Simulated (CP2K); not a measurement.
Input and output of a self-consistent single point for GaAgSe2 (P1, 8 atoms in the cell) (CP2K).

Level of theory: PBE, GPW, DZVP-MOLOPT-SR-GTH basis, GTH-PBE potentials (GTH_POTENTIALS) (CP2K 2026.2).

The change in words: atoms moved at random. Reference geometry:
```yaml
crystal:
  lattice:
    - [6.83464, 0.00000, 0.00000]
    - [1.80787, 6.59120, 0.00000]
    - [-4.32125, -3.29560, 4.14465]
  atoms:
    - { symbol: Ga, position: [0.25000, 0.75000, 0.50000] }
    - { symbol: Ga, position: [0.50000, 0.50000, 0.00000] }
    - { symbol: Ag, position: [0.00000, 0.00000, 0.00000] }
    - { symbol: Ag, position: [0.75000, 0.25000, 0.50000] }
    - { symbol: Se, position: [0.59336, 0.62500, 0.46836] }
    - { symbol: Se, position: [0.37500, 0.84336, 0.96836] }
    - { symbol: Se, position: [0.15664, 0.12500, 0.53164] }
    - { symbol: Se, position: [0.87500, 0.40664, 0.03164] }
```

Reference input (self-consistent single point, DFT PBE, GPW, DZVP-MOLOPT-SR-GTH basis, GTH-PBE potentials (GTH_POTENTIALS)): CUTOFF = 600 Ry; REL_CUTOFF = 60 Ry; SMEAR/METHOD = FERMI_DIRAC; ELECTRONIC_TEMPERATURE = 232.09 K; KPOINTS/SCHEME = MONKHORST-PACK 3 3 3; XC_FUNCTIONAL = PBE; Ga/BASIS_SET = DZVP-MOLOPT-SR-GTH-q13; Ga/POTENTIAL = GTH-PBE-q13; Ag/BASIS_SET = DZVP-MOLOPT-SR-GTH-q11; Ag/POTENTIAL = GTH-PBE-q11; Se/BASIS_SET = DZVP-MOLOPT-SR-GTH-q6; Se/POTENTIAL = GTH-PBE-q6. This run's input differs from it in these lines:

```diff
@@ -68,10 +68,10 @@
       SCALED
-      Ga       0.25000000     0.75000000     0.50000000
-      Ga       0.50000000     0.50000000     0.00000000
-      Ag       0.00000000     0.00000000     0.00000000
-      Ag       0.75000000     0.25000000     0.50000000
-      Se       0.59336000     0.62500000     0.46836000
-      Se       0.37500000     0.84336000     0.96836000
-      Se       0.15664000     0.12500000     0.53164000
-      Se       0.87500000     0.40664000     0.03164000
+      Ga       0.24402200     0.75673500     0.49664500
+      Ga       0.49834500     0.49532500    -0.00175000
+      Ag       0.00107900     0.00473900     0.00535800
+      Ag       0.75969000     0.25734800     0.50894900
+      Se       0.59015100     0.61404700     0.45930100
+      Se       0.36941500     0.84970800     0.97031300
+      Se       0.15817900     0.12550500     0.53362700
+      Se       0.87912000     0.39659400     0.02755600
     &END COORD
```

Output (repeated stretches shortened):

```
 SCF WAVEFUNCTION OPTIMIZATION

  Step     Update method      Time    Convergence         Total energy    Change
     1 NoMix/Diag. 0.20E+00      -     1.22835129      -261.4553316903 -2.61E+02
     2 Broy./Diag. 0.20E+00      -     0.06098521      -261.7285737129 -2.73E-01
     3 Broy./Diag. 0.20E+00      -     0.10064613      -261.2675027788  4.61E-01
     4 Broy./Diag. 0.20E+00      -     0.02420083      -261.0141141389  2.53E-01
     5 Broy./Diag. 0.20E+00      -     0.00922008      -261.0851801926 -7.11E-02
     6 Broy./Diag. 0.20E+00      -     0.00505247      -261.1107203052 -2.55E-02
   [... 4 lines left out ...]
    11 Broy./Diag. 0.20E+00      -     0.00001431      -261.0638981369 -4.93E-04
    12 Broy./Diag. 0.20E+00      -     0.00000990      -261.0639023063 -4.17E-06
    13 Broy./Diag. 0.20E+00      -     0.00000419      -261.0638933468  8.96E-06
    14 Broy./Diag. 0.20E+00      -     0.00000067      -261.0638699660  2.34E-05
  *** SCF run converged in    14 steps ***

  Overlap energy of the core charge distribution:               0.00000005829757
  Self energy of the core charge distribution:               -394.00469082425889
  Core Hamiltonian energy:                                    117.43593857465909
  Hartree energy:                                              56.00081603377027
  Exchange-correlation energy:                                -40.49593380246706
  Electronic entropic energy:                                  -0.00000000596546
  Fermi energy:                                                 0.16483043451133

  Total energy:                                              -261.06386996596461
  Total energy (extrapolated to T->0):                       -261.06386996298187

   [... lines left out ...]

 STRESS| Analytical stress tensor [bar]
 STRESS|                        x                   y                   z
 STRESS|      x        6.53147138549E+04  -1.58949210302E+03  -1.93559349542E+03
 STRESS|      y       -1.58949210302E+03   8.38344900915E+04  -1.84118597200E+03
 STRESS|      z       -1.93559349542E+03  -1.84118597200E+03   7.36643973786E+04
 STRESS| 1/3 Trace                                             7.42712004417E+04
```

The run converged in 14 iterations. Against the reference run the free energy rises by 9.6 meV/atom, the pressure stays near 7.43 GPa while the yy stress (positive for compression) goes from 7.38 to 8.38 GPa, the largest force goes from 0.343 to 0.884 eV/Å and the gap on the mesh goes from 0.557 to 0.496 eV.

The starting cell comes from a database of computed structures (which also holds hypothetical and non-ambient phases and stackings), without a prior relaxation at this level. Its lattice was rescaled by a random factor within 2.5 % of one. For this run, on top of that: atoms moved at random. Values carry the incompleteness of an atom-centred basis. With a pressure of about 7 GPa the cell is away from its equilibrium volume at this level.

Cost on one core of a shared machine: roughly 40 s.
